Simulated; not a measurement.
# CdS: alloy series

The reference is CdS in the wurtzite structure (space group P6_3mc, No. 186; a = 4.1962 Å, c = 6.8295 Å).

The other end (x = 1) is CdTe in the wurtzite structure (space group P6_3mc, No. 186; a model cell, its experimental status unchecked): 36.26 Å³/atom, gap 0.62 eV; this end may not be an ambient phase.

Te replaces a fraction x of S; each row is one arrangement (x, atoms in the cell, starting space group or random), fully relaxed.

Method: PBE, PAW, cutoff 420 eV, without spin-orbit coupling.

Notes on the quantities. mixing energy: per atom, against CdS and wurtzite CdTe, an end that may be hypothetical; the k-meshes differ between cells, so the last digit of values in meV is uncertain.

| case | band gap | mixing energy | volume per atom |
|---|---|---|---|
| base | 1.11 eV | – | 26.04 Å³ |
| x(Te) = 0.333, 12 atoms, Cm | 0.55 eV | +26 meV/atom | 29.11 Å³ |
| x(Te) = 0.333, 12 atoms, P6_3mc | zero | +0.04 eV/atom | 29.20 Å³ |
| x(Te) = 0.5, 12 atoms, Cm | 0.40 eV | +32 meV/atom | … |
| x(Te) = 0.75, 8 atoms, P3m1 | … | … | … |

Problem. Complete the table.

Solution. 
- x(Te) = 0.5, 12 atoms, Cm, volume per atom: 30.79 Å³
- x(Te) = 0.75, 8 atoms, P3m1, band gap: 0.25 eV
- x(Te) = 0.75, 8 atoms, P3m1, mixing energy: +35 meV/atom
- x(Te) = 0.75, 8 atoms, P3m1, volume per atom: 33.58 Å³

These are small ordered cells, not random alloys; other orderings at the same x differ. Spin-orbit coupling, missing from the scalar runs, can matter with Te. No phonon test of stability was made. The final runs are not spin-polarised. This is not the structure that CdTe has at room temperature and ambient pressure. The zero or small gap of Cd3TeS2 and Cd4Te3S can change with the level of theory.
